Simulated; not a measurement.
The reference is AlP in the zinc blende structure (space group F-43m, No. 216; a = 5.479 Å). Axes: x, y, z lie along the cube axes.

Computed with an electronic-structure code, r2SCAN, PAW, cutoff 500 eV, no SOC.

A first run, uniaxial strain ε_yy = −2.10 %, gives secant values C11 ≈ 140 GPa and C12 ≈ 72 GPa from its stress. A second run applies uniaxial stress, 2 GPa tension along z.

**Question.** What does linear elasticity predict for Young's modulus in the second run, and what does the run give?

**Answer.** Linear elasticity: (C11 − C12)(C11 + 2 C12)/(C11 + C12) = 91 GPa. The run gives 97 GPa; any difference comes from nonlinear terms at these strains and numerical noise.

Stability under load was not tested beyond the relaxation.
